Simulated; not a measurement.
Consider a periodic stack without vacuum, Rh3Ta (1 1 0) on silicon (1 1 0) (film strained to the substrate, started from cuts of the bulks and a machine-learned relaxation): substrate slab Si16, film Ta4Rh10, surface cells [[0, -1], [1, -1]] and [[1, 0], [1, 1]], film strained by -0.6 and -0.6 %, outermost planes Si/Si and RhTa/RhTa as cut, which need not be the usual terminations and can put a slab off its formula. Its start:

```yaml
crystal:
  lattice:
    - [3.86787, 0.00000, 0.01430]
    - [3.86787, 5.47000, 0.09996]
    - [-1.83088, -0.01681, 25.45292]
  atoms:
    - { symbol: Si, position: [0.27901, 0.51521, 0.11172] }
    - { symbol: Si, position: [0.52376, 0.76812, 0.11351] }
    - { symbol: Si, position: [0.11453, 0.10049, 0.05349] }
    - { symbol: Si, position: [0.57975, 0.11026, 0.00048] }
    - { symbol: Si, position: [0.36339, 0.50065, 0.26414] }
    - { symbol: Si, position: [0.61495, 0.74955, 0.26484] }
    - { symbol: Si, position: [0.32340, 0.00683, 0.18939] }
    - { symbol: Si, position: [0.57109, 0.25824, 0.18837] }
    - { symbol: Si, position: [0.43403, 0.49692, 0.41439] }
    - { symbol: Si, position: [0.68331, 0.74876, 0.41674] }
    - { symbol: Si, position: [0.40159, 0.99720, 0.34032] }
    - { symbol: Si, position: [0.65269, 0.24579, 0.33958] }
    - { symbol: Si, position: [0.36910, 0.61272, 0.54178] }
    - { symbol: Si, position: [0.87784, 0.62793, 0.59462] }
    - { symbol: Si, position: [0.46948, 0.99910, 0.49488] }
    - { symbol: Si, position: [0.71297, 0.25309, 0.49087] }
    - { symbol: Ta, position: [0.09792, 0.92635, 0.63595] }
    - { symbol: Rh, position: [0.61680, 0.40294, 0.62578] }
    - { symbol: Ta, position: [0.66388, 0.40846, 0.74180] }
    - { symbol: Rh, position: [0.38138, 0.16600, 0.68692] }
    - { symbol: Rh, position: [0.88501, 0.66250, 0.68684] }
    - { symbol: Rh, position: [0.16448, 0.90841, 0.74282] }
    - { symbol: Ta, position: [0.21848, 0.90392, 0.85293] }
    - { symbol: Rh, position: [0.93797, 0.65978, 0.79807] }
    - { symbol: Rh, position: [0.43785, 0.15923, 0.79665] }
    - { symbol: Rh, position: [0.71701, 0.40467, 0.85160] }
    - { symbol: Ta, position: [0.76079, 0.40877, 0.95720] }
    - { symbol: Rh, position: [0.49604, 0.15108, 0.90787] }
    - { symbol: Rh, position: [0.99053, 0.65683, 0.90789] }
    - { symbol: Rh, position: [0.29122, 0.88428, 0.97046] }
```

The start was prepared with a machine-learned potential, and the result is one local minimum, with the in-plane cell held and forces under 0.04 eV/Å; the film can end far from its bulk form.

Calculation: PBE (plane waves to 420 eV, PAW). Scalar-relativistic, without spin–orbit coupling; the runs are not spin-polarised; PBE gaps are too small against experiment. Its k-point mesh 10×6×1, Fermi–Dirac width 0.05 eV.

Predict the relaxed interface.


* **interface area**: 21.2 Å²
* **period**: 24.00 Å
* **gaps between the outermost planes at the two interfaces**: 0.86 and 0.88 Å
* **Rh–Si contacts across the interfaces within 1.22 times the sum of covalent radii**: 10, mean 2.58 Å
* **Si–Ta contacts across the interfaces within 1.22 times the sum of covalent radii**: 8, mean 2.78 Å
